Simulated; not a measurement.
A structure of TiS2 on TiS2 (TiS2 octahedral (1T); facing atoms over hollows or bridges) off equilibrium:

```xyz
6
Lattice="3.3720 0.0000 0.0000 -1.6860 2.9202 0.0000 0.0000 0.0000 27.0200" Properties=species:S:1:pos:R:3 pbc="T T T"
S      1.6860     0.9734     9.0000
Ti     0.0000     0.0000    10.4300
S      0.0000     1.9468    11.8600
S     -0.5620     0.9734    15.1600
Ti     1.1240     0.0000    16.5900
S      1.1240     1.9468    18.0200
```

Level of theory: PBE+D3(BJ) (plane waves to 420 eV, PAW). Scalar-relativistic, without spin–orbit coupling; the runs are not spin-polarised. Its k-point mesh 15×15×1, Fermi–Dirac width 0.05 eV. A dipole correction is on.

**Question.** What forces act on the atoms (eV/Å, in the order given)?

**Answer.** 
```
atom      Fx      Fy      Fz
----  ------  ------  ------
S1     0.003   0.007  -0.004
Ti2    0.001  -0.003   0.074
S3     0.016   0.014   0.018
S4    -0.016  -0.014  -0.018
Ti5   -0.001   0.003  -0.074
S6    -0.003  -0.007   0.004
```
